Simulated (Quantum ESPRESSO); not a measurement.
Parameter sweep on CdSe (P6_3mc, 12 atoms in the cell)

```xyz
12
Lattice="4.3781 0.0000 0.0000 -2.1891 3.7916 0.0000 0.0000 0.0000 21.4833" Properties=species:S:1:pos:R:3 pbc="T T T"
Cd     0.0000     0.0000     0.0000
Cd     0.0000     0.0000    10.7416
Cd     2.1891     1.2639    17.9009
Cd     0.0000     2.5277     7.1593
Cd     2.1891     1.2639     3.5770
Cd     0.0000     2.5277    14.3186
Se     0.0000     0.0000    18.7893
Se     0.0000     0.0000     8.0476
Se     2.1891     1.2639    15.2069
Se     0.0000     2.5277     4.4653
Se     2.1891     1.2639     0.8916
Se     0.0000     2.5277    11.6332
```

Base run A: LDA (PZ), GBRV 1.5 ultrasoft (LDA) pseudopotentials (Quantum ESPRESSO 7.5), self-consistent single point.

Its settings: ecutwfc = 40 Ry; ecutrho = 200 Ry; occupations = smearing; smearing = methfessel-paxton; degauss = 0.0036749 Ry; potentials = {Cd: cd_lda_v1.uspp.F.UPF, Se: se_lda_v1.uspp.F.UPF}; K_POINTS = automatic 4 4 1 0 0 0; conv_thr = 1e-09 Ry; mixing_beta = 0.5.

The starting cell was generated: these elements placed on a structure prototype, without a prior relaxation; it need not be a known phase or ordering of this composition. Its lattice was rescaled by a random factor within 2.5 % of one. In the base run, with a pressure of about -4 GPa the cell is away from its equilibrium volume at this level.

Runs:
- B: pseudopotentials: {Cd: cd_lda_v1.uspp.F.UPF, Se: se_lda_v1.uspp.F.UPF} → {Cd: cd_pbe_v1.uspp.F.UPF, Se: se_pbe_v1.uspp.F.UPF} [PBE]
- C: pseudopotentials: {Cd: cd_lda_v1.uspp.F.UPF, Se: se_lda_v1.uspp.F.UPF} → {Cd: cd_pbesol_v1.uspp.F.UPF, Se: se_pbesol_v1.uspp.F.UPF} [PBEsol]
- D: pseudopotentials: {Cd: cd_lda_v1.uspp.F.UPF, Se: se_lda_v1.uspp.F.UPF} → {Cd: cd_pbe_v1.uspp.F.UPF, Se: se_pbe_v1.uspp.F.UPF}; input_dft: default → rpbe [RPBE]
- E: pseudopotentials: {Cd: cd_lda_v1.uspp.F.UPF, Se: se_lda_v1.uspp.F.UPF} → {Cd: cd_pbe_v1.uspp.F.UPF, Se: se_pbe_v1.uspp.F.UPF}; input_dft: default → revpbe [revPBE]
- F: pseudopotentials: {Cd: cd_lda_v1.uspp.F.UPF, Se: se_lda_v1.uspp.F.UPF} → {Cd: cd_pbe_v1.uspp.F.UPF, Se: se_pbe_v1.uspp.F.UPF}; input_dft: default → blyp [BLYP]
- G: pseudopotentials: {Cd: cd_lda_v1.uspp.F.UPF, Se: se_lda_v1.uspp.F.UPF} → {Cd: cd_pbe_v1.uspp.F.UPF, Se: se_pbe_v1.uspp.F.UPF}; input_dft: default → wc [Wu-Cohen GGA]
- H: pseudopotentials: {Cd: cd_lda_v1.uspp.F.UPF, Se: se_lda_v1.uspp.F.UPF} → {Cd: cd_pbe_v1.uspp.F.UPF, Se: se_pbe_v1.uspp.F.UPF}; input_dft: default → pw91 [PW91]
- I: pseudopotentials: {Cd: cd_lda_v1.uspp.F.UPF, Se: se_lda_v1.uspp.F.UPF} → {Cd: cd_pbe_v1.uspp.F.UPF, Se: se_pbe_v1.uspp.F.UPF}; input_dft: default → vdw-df2 [vdW-DF2]
- J: pseudopotentials: {Cd: cd_lda_v1.uspp.F.UPF, Se: se_lda_v1.uspp.F.UPF} → {Cd: cd_pbe_v1.uspp.F.UPF, Se: se_pbe_v1.uspp.F.UPF}; input_dft: default → vdw-df-cx [vdW-DF-cx]
- K: pseudopotentials: {Cd: cd_lda_v1.uspp.F.UPF, Se: se_lda_v1.uspp.F.UPF} → {Cd: cd_pbe_v1.uspp.F.UPF, Se: se_pbe_v1.uspp.F.UPF}; input_dft: default → rvv10 [rVV10]

| run | pressure (GPa) | largest force (eV/Å) | gap on the mesh (eV) |
|---|---|---|---|
| A | -4.21 | 0.055 | 0.195 |
| B | 0.11 | 0.061 | 0.475 |
| C | -2.44 | 0.057 | 0.353 |
| D | 1.90 | 0.062 | 0.648 |
| E | 1.42 | 0.062 | 0.604 |
| F | 2.66 | 0.065 | 0.403 |
| G | -2.35 | 0.058 | 0.325 |
| H | -0.09 | 0.058 | 0.437 |
| I | 3.76 | 0.073 | 0.256 |
| J | -1.93 | 0.060 | 0.365 |
| K | 0.33 | 0.067 | 0.232 |

Run H against A: The pressure goes from -4.21 to -0.09 GPa, the largest force moves little (0.055 to 0.058 eV/Å) and the gap on the mesh goes from 0.195 to 0.437 eV.

Run D against A: The pressure goes from -4.21 to 1.90 GPa, the largest force goes from 0.055 to 0.062 eV/Å and the gap on the mesh goes from 0.195 to 0.648 eV.
